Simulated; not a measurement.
The parent structure is KF in the rock salt structure (space group Fm-3m, No. 225; a = 5.421 Å). Axes: x, y, z lie along the cube axes.

Method: PBE, without spin-orbit coupling.

Base values:

```
Property     Value
--------  --------
Pressure  0.00 GPa
```

Now apply this change: biaxial strain +0.83 %, plane normal [111], relaxed out of plane (Cartesian); in-plane vectors clamped, the third vector and the atoms free.

Q: Predict the new pressure and energy relative to the base.

A: The pressure (mean of the normal stresses, compression positive) goes from zero to -0.27 GPa; the energy goes up by 0.4 meV/atom.

Stability against distortions was not tested.
